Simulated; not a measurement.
The reference is La (space group P6_3/mmc, No. 194; a = 3.7835 Å, c = 12.0681 Å; relaxed with 0.1 eV smearing). Axes: x lies along a and z along c of the hexagonal cell.

Computed with r2SCAN, PAW, 500 eV (no SOC).

Base values:

```
Quantity   Result
--------  -------
Pressure  0.0 GPa
```

Modification: biaxial strain +0.41 %, plane normal [001], relaxed out of plane (Cartesian); in-plane vectors clamped, the third vector and the atoms free.

Estimate the effect on the out-of-plane strain and pressure.

The out-of-plane strain comes out as -0.18 %; the pressure (mean of the normal stresses, compression positive) falls from 0.00 GPa to -0.15 GPa, as the clamped in-plane vectors hold the crystal under tension.

Stability against distortions was not tested.
